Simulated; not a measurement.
Strongest site found for H on several surfaces, against ½ H2(g).

Host crystals: wurtzite GaN, with a band gap; rock-salt TiC, a metal or without a clear band gap; wurtzite ZnO, with a band gap (PBE, PBE, scalar-relativistic without spin-orbit coupling).

Method: PBE (plane waves to 420 eV, PAW).

Counted are starts at which the adsorbate stayed whole and on top. Thin slabs; no dispersion, zero-point or thermal terms; negative values mean binding.

```
surface, area an adsorbate                   bonded to  E_ads (eV)  shortest bond to the host (Å)
-------------------------------------------  ---------  ----------  -----------------------------
wurtzite ZnO (10-10) (O + Zn on top), 35 Å²          O       -0.01                           0.98
bcc W (110), 29 Å²                                 3 W       -0.80                           1.92
fcc Au (111), 30 Å²                               3 Au  (withheld)                           1.89
wurtzite GaN (10-10) (Ga + N on top), 34 Å²          N  (withheld)                           1.03
fcc Cu (100), 26 Å²                               4 Cu       -0.15                           1.88
rock-salt TiC (100) (C + Ti on top), 38 Å²           C       -0.47                           1.12
graphene basal plane, 47 Å²                          C  (withheld)                           1.13
```

Q: Complete the blanks.

A: 
- fcc Au (111), 30 Å², E_ads (eV): 0.17
- wurtzite GaN (10-10) (Ga + N on top), 34 Å², E_ads (eV): -0.61
- graphene basal plane, 47 Å², E_ads (eV): 1.47
